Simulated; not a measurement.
Band offsets of Ge less Si at a (001) junction, both in the zinc blende type on the lattice of Si, plain interfaces, from a 13/5 superlattice relaxed at PBE. Every level ran on that geometry; hybrids on coarser meshes.

Methods: PBE (plane waves to 420 eV, PAW); HSE06 (plane waves to 420 eV, PAW); HSE06 with spin-orbit coupling (plane waves to 420 eV, PAW). Geometries and values that name no level are of the first. Values not marked SOC have no spin–orbit coupling; PBE gaps are too small against experiment. Its k-point mesh 8×8×1, Fermi–Dirac width 0.01 eV. HSE06 ran on meshes of its own (5×5×4, 4×4×1, 4×4×3); its edges and gaps are taken over the mesh and over extra points off it, mostly where PBE has its edges.

```csv
level,valence offset (eV),conduction offset (eV),alignment
HSE06,+0.95,+0.22,–
HSE06+SOC,+1.03,+0.21,type II
```

Question: Why is there no PBE row?

Answer: PBE closes the gap, or all but closes it, in a layer or in the superlattice, so band counts don't tell its edges and its line-up can't be trusted.
